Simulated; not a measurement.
SiGe (P6₃mc, No. 186, 4 atoms in the cell; start mp-978534), treated with G0W0@PBEsol (hard PAW, contour deformation).

The same calculation (at the PBEsol cell, 21.238 Å³/atom) with different numerical settings; throughout: response cutoff 100 eV, empty bands 354:

| run | k mesh | quasiparticle gap on the mesh (eV) | quasiparticle gap at Γ (eV) | rough time |
|---|---|---|---|---|
| 1 | 3×3×2 | 0.948 | 0.948 | 2 core-min |
| 2 | 6×6×2 | 0.803 | 0.953 | 8 core-min |
| 3 | 9×9×4 | 0.840 | 0.953 | 100 core-min |

In the column quasiparticle gap on the mesh (eV) the first row differs from the last by +0.108 and the next to last by -0.037.

The lowest conduction state found lies at M (0, ½, 0), which only the 6×6×2 mesh contains. The 3×3×2 and 9×9×4 meshes miss it, so their gaps on the mesh come out too large, and the column's changes mostly show which k-points are sampled. The last row is thus no converged limit, and other settings stay fixed.

Spin–orbit coupling is not included.

Note: filled d or f shells below the valence bands can shift G0W0 gaps through exchange with them, which wasn't tested here.

A start named mp-… is a Materials Project structure, which need not be a measured phase.

The program is an electronic-structure code.
